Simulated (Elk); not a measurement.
Elk run on As2Ru (Pnnm, 6 atoms in the cell): self-consistent single point.

Computed with Elk 10.2.4 with PBEsol, all-electron FP-LAPW, Elk's shipped species files, APW+lo basis with extra local orbitals.

```xyz
6
Lattice="5.4356 0.0000 0.0000 0.0000 6.2059 0.0000 0.0000 0.0000 3.0011" Properties=species:S:1:pos:R:3 pbc="T T T"
As     1.7895     5.3765     1.5006
As     3.6461     0.8294     1.5006
As     4.5073     3.9324     0.0000
As     0.9283     2.2735     0.0000
Ru     2.7178     3.1030     1.5006
Ru     0.0000     0.0000     0.0000
```

Reference input (self-consistent single point, DFT, LDA (PW92), all-electron FP-LAPW, Elk's shipped species files, APW+lo basis with extra local orbitals): rgkmax = 8; swidth = 0.000367493 Ha; ngridk = 3 3 6; tforce = true; gmaxvr = 18 1/bohr; lmaxapw = 10; lmaxo = 8; nxlo = 2; lorbcnd = true; lradstp = 2; nrmtscf = 2; rmtscf = 0.87. This run's input differs from it in these lines:

```diff
@@ -2,2 +2,5 @@
   0
+
+xctype
+  22
```

The program printed (abridged):

```
│ Self-consistent loop started │
│ Loop number : 1 │
 total energy                :     -18102.1459398
│ Loop number : 2 │
 total energy                :     -18102.8052663
RMS change in Kohn-Sham potential (target) :   0.1192085552     (  0.1000000000E-05)
Absolute change in total energy (target)   :   0.6593264856     (  0.1000000000E-03)
│ Loop number : 3 │
 total energy                :     -18102.8507317
RMS change in Kohn-Sham potential (target) :   0.1168133091     (  0.1000000000E-05)
Absolute change in total energy (target)   :   0.2102970126     (  0.1000000000E-03)
│ Loop number : 4 │
   [... lines left out ...]
Absolute change in total energy (target)   :   0.5769841118E-03 (  0.1000000000E-03)
│ Loop number : 15 │
 total energy                :     -18097.3711233
RMS change in Kohn-Sham potential (target) :   0.1175318413E-06 (  0.1000000000E-05)
Absolute change in total energy (target)   :   0.1530119880E-03 (  0.1000000000E-03)
│ Loop number : 16 │
 total energy                :     -18097.3711209
RMS change in Kohn-Sham potential (target) :   0.3509713055E-07 (  0.1000000000E-05)
Absolute change in total energy (target)   :   0.3584907608E-04 (  0.1000000000E-03)
Convergence targets achieved

│ Loop number : 17 │

Energies :
 Fermi                       :     0.361301919908
 total energy                :     -18097.3711181

Density of states at Fermi energy :   0.2725162306E-06
 (states/Hartree/unit cell)

Estimated indirect band gap :   0.2517487933E-01
 from k-point      7 to k-point      9
Estimated direct band gap   :   0.3659249803E-01
 at k-point     11

Charges :
 core                        :    128.0000000
 valence                     :    92.00000000
 interstitial                :    13.65256550
 muffin-tins (core leakage)
  species :    1 (As)
   atom    1                 :    30.60054632     (  0.9576014384E-03)
   atom    2                 :    30.60054632     (  0.9576014384E-03)
   atom    3                 :    30.60054632     (  0.9576014384E-03)
   [... lines left out ...]
   total force               :     0.00000000    0.00000000    0.00000000
   total magnitude           :     0.00000000
  atom :    2
   Hellmann-Feynman          :     0.00000000    0.00000000    0.00000000
   IBS                       :     0.00000000    0.00000000    0.00000000
   total force               :     0.00000000    0.00000000    0.00000000
   total magnitude           :     0.00000000
```

The run converged in 17 iterations. The count includes the last loop, which Elk runs after its targets are met. The zero forces at the end of the log are those on the two Ru atoms, which sit on inversion centres; the forces on the As atoms are not zero in this unrelaxed cell. Against the reference run the gap on the mesh goes from 0.668 to 0.685 eV.

The starting cell comes from a database of computed structures (which also holds hypothetical and non-ambient phases and stackings), without a prior relaxation at this level. Values depend on the basis (sphere radii, cutoffs, local orbitals), which need not be converged.

Cost on one core of a shared machine: roughly 6 min.
